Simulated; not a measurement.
## What uniaxial strain ε_zz = −3.00 % does to Ge

The reference is Ge in the diamond structure (space group Fd-3m, No. 227; a = 5.676 Å). Axes: x, y, z lie along the cube axes.

The change: the cell is compressed by 3.00 % along z with no lateral relaxation; the atoms relax in the strained cell.

Calculations: PBEsol/PAW, without spin-orbit coupling. Γ-centred 14×14×14 mesh, Fermi–Dirac width 0.05 eV.

```csv
quantity,base,changed,shift
volume per atom,22.86 Å³,22.17 Å³,-0.69 Å³
space group,Fd-3m (No. 227),I4_1/amd (No. 141),–
shortest interatomic distance,2.458 Å,2.434 Å,-0.024 Å
energy relative to the base (free energy F),0 meV/atom,+7.5 meV/atom,+7.5 meV/atom
"pressure (mean of the normal stresses, compression positive)",0.0 GPa,2.2 GPa,+2.2 GPa
band gap,zero,about 0.01 eV,about +0.01 eV
"stress (xx, yy, zz, yz, xz, xy; compression positive) (rough)",–,"(1.5, 1.5, 3.6, 0.0, 0.0, 0.0) GPa",–
```

Final structure:

```xyz
2
Lattice="0.0000 2.8381 2.7529 2.8381 0.0000 2.7529 2.8381 2.8381 0.0000" Properties=species:S:1:pos:R:3 pbc="T T T"
Ge     0.0000     0.0000     0.0000
Ge     1.4190     1.4190     1.3765
```

Cost of the whole job for the changed cell (relaxation, final SCF and bands): roughly 20 core-seconds.

With no gap or almost none, meshes like the base's 14×14×14 leave anisotropic stresses uncertain by several tenths of a GPa, and small strain energies with them. Stability against distortions was not tested. Real Ge is a semiconductor: the missing gap is an error of PBEsol, and can change with the level of theory.
